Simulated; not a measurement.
**ZnSe: tensor shear ε_xy = +1.71 %**

Base system: ZnSe in the zinc blende structure (space group F-43m, No. 216; a = 5.7330 Å). Axes: x, y, z lie along the cube axes.

Now apply this change: tensor shear ε_xy = +1.71 % (engineering shear γ = 0.0342), atoms relaxed at fixed cell.

Computed with PBE (plane waves to 420 eV, PAW, no spin-orbit coupling). k-mesh 10×10×10 (Γ-centred); smearing 0.05 eV (Fermi–Dirac).

The volume per atom stays 23.55 Å³ and the space group becomes Imm2 (No. 44) (base: F-43m (No. 216)). The energy goes up by 3.2 meV/atom and the pressure (mean of the normal stresses, compression positive) hardly moves (0.00 GPa against 0.01 GPa). The band gap shrinks by 0.10 eV to 1.05 eV and the gap character remains direct at Γ. The electron mass becomes 0.089 mₑ (at Γ) (base: 0.090 mₑ (at Γ)) and the valence-band top at Γ (three highest levels, from the VBM) goes from 0.00, 0.00, 0.00 eV to 0.00, -0.11, -0.18 eV. The valley order (the lowest conduction-band minima on the path, energy above the VBM, named in the base's zone) goes from Γ 1.15 eV; L along ⟨111⟩ 2.49 eV to Γ 1.05 eV; L along [1-1-1] 2.27 eV; L along [111] 2.51 eV and the largest internal atomic displacement amounts to 0.016 Å. The stress (xx, yy, zz, yz, xz, xy; compression positive) amounts to (0.02, 0.02, -0.01, 0.00, 0.00, -1.27) GPa.

Final structure:

```
CELL_PARAMETERS angstrom
      0.04902     2.86650     2.86650
      2.86650     0.04902     2.86650
      2.91552     2.91552     0.00000
ATOMIC_POSITIONS crystal
  Zn 0.00273 0.00273 0.99727
  Se 0.24727 0.24727 0.25273
```

The cells carry an imposed strain or load. Masses are band curvatures over ±0.01 Å⁻¹ around the edge. Whether these cells are dynamically stable was not tested. k-point labels follow each cell's own Brillouin zone.

The program is a code for electronic structure.
